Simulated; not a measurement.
## Si vacancy + Si vacancy + O interstitial (silicon host)

Level of theory: PBE, PAW (plane waves to 420 eV). A 2×2×2 supercell of 64 sites was used; the energies come from a 2×2×2 shifted sampling of its zone. Sites at the start: the Si site; Si 2.37 Å away; off centre in the vacancy. Charged cells carry a point-charge image correction with potential alignment at far atoms. Dielectric constants: PBE linear response of the host. Host gap at this level: 0.61 eV. Finite-size and sampling errors can reach tenths of an eV here. The semilocal functional narrows the gap, so deep levels can fall outside it. Spin–orbit coupling is left out. Each state is the lowest found from its start.

Formation energies E_f are given with the Fermi level at the valence-band maximum. Chemical conditions: impurity bounded by its compound with the host (Δμ(Si) = 0.00 eV, Δμ(O) = -4.17 eV, bounded by alpha cristobalite; only phases computed here count, gases as isolated molecules at 0 K). Reference phases: O: O2 molecule in a box, Si: silicon.

```
charge         moment (μB)  point group  largest move off a lattice site (Å)  image correction with alignment (eV)  E_f, impurity bounded by its compound with the host (eV)  above the lowest spin state (eV)
------  ------------------  -----------  -----------------------------------  ------------------------------------  --------------------------------------------------------  --------------------------------
+1†             fractional            –                                 0.42                                 -0.20                                                         –                              0.00
0†              fractional            –                                 0.33                                  0.00                                                      5.50                              0.00
0       not spin-polarised           Cs                                 0.33                                  0.00                                                      5.54                              0.05
−1†             fractional            –                                 0.33                                  0.41                                                         –                              0.00
−2†     not spin-polarised            –                                 0.38                                  1.04                                                         –                              0.00
−2†                    0.0            –                                 0.38                                  1.04                                                         –                              0.00
```

† Not settled in this cell, so no level is given: charge +1: fractional moment, a level filled in part, carriers not clearly localised, level within 0.1 eV of a band edge or past it; charge 0: fractional moment, a level filled in part; charge −1: fractional moment; charge −2: level within 0.1 eV of a band edge or past it.

Point groups are those of the whole cell at tolerances of 0.03 and 0.1 Å ("near" where only the looser one holds); none is given for unsettled states.

Starting moments that weren't kept: charge +1 began with 1 μB and ended with 0.5; charge 0 began with 2 μB and ended with 0.5; charge −1 began with 1 μB and ended with −0.5; charge −2 began with 2 μB and ended with 0.0.
